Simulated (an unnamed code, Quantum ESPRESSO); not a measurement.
An unnamed-code input for a self-consistent single point of Ti₂SnC (P6_3/mmc, 8 atoms in the cell) (DFT, LDA (PW92), plane waves, PAW files made with PBE):

Unnamed-code input:
```yaml
# Ti2SnC
crystal:
  lattice:
    - [3.122617, 0.000000, 0.000000]
    - [-1.561309, 2.704266, 0.000000]
    - [0.000000, 0.000000, 13.489772]
  atoms:
    - { symbol: Ti, position_ang: [-0.000002, 1.802845, 1.097258] }
    - { symbol: Ti, position_ang: [1.561310, 0.901421, 12.392514] }
    - { symbol: Ti, position_ang: [1.561310, 0.901421, 7.842144] }
    - { symbol: Ti, position_ang: [-0.000002, 1.802845, 5.647628] }
    - { symbol: Sn, position_ang: [-0.000002, 1.802845, 10.117329] }
    - { symbol: Sn, position_ang: [1.561310, 0.901421, 3.372443] }
    - { symbol: C, position_ang: [0.000000, 0.000000, 0.000000] }
    - { symbol: C, position_ang: [0.000000, 0.000000, 6.744886] }
kpoints:
  mp_grid:
    grid: [8, 8, 2]
hamiltonian:
  xc: lda
  pseudopotentials:
    paw: { folder: ./paw }
    kind: paw
scf:
  occupations:
    method: fermi_dirac
    width: 0.05 eV
output:
  forces: true
  eigenvalues: true
  stress: true
```

Write the same calculation as an input for Quantum ESPRESSO.

This is the input that was run; spellings and numerical settings could be chosen otherwise.

```fortran
&control
 calculation = 'scf',
 prefix = 'scf',
 outdir = './out',
 pseudo_dir = './',
 tprnfor = .true.,
 tstress = .true.,
/
&system
 ibrav = 0,
 nat = 8,
 ntyp = 3,
 ecutwfc = 50,
 ecutrho = 400,
 occupations = 'smearing',
 smearing = 'fermi-dirac',
 degauss = 0.0036749,
/
&electrons
 conv_thr = 1e-10,
 mixing_beta = 0.4,
/
ATOMIC_SPECIES
Ti    47.8670  ti_lda_v1.4.uspp.F.UPF
Sn   118.7100  sn_lda_v1.4.uspp.F.UPF
C     12.0110  c_lda_v1.2.uspp.F.UPF
CELL_PARAMETERS angstrom
   3.1226172031     0.0000000000     0.0000000000
  -1.5613086015     2.7042658241     0.0000000000
   0.0000000000     0.0000000000    13.4897720000
ATOMIC_POSITIONS crystal
Ti    0.3333333333    0.6666666667    0.0813400000
Ti    0.6666666667    0.3333333333    0.9186600000
Ti    0.6666666667    0.3333333333    0.5813400000
Ti    0.3333333333    0.6666666667    0.4186600000
Sn    0.3333333333    0.6666666667    0.7500000000
Sn    0.6666666667    0.3333333333    0.2500000000
C     0.0000000000    0.0000000000    0.0000000000
C     0.0000000000    0.0000000000    0.5000000000
K_POINTS automatic
8 8 2  0 0 0
```

Basis settings and potentials, where a program has them, do not carry over. This input uses DFT, LDA (PZ), plane waves, GBRV 1.5 ultrasoft (LDA) pseudopotentials. LDA parametrisations can differ slightly between programs.

The starting cell comes from a database of computed structures (which also holds hypothetical and non-ambient phases and stackings), without a prior relaxation at this level. Its lattice was rescaled by a random factor within 2.5 % of one.
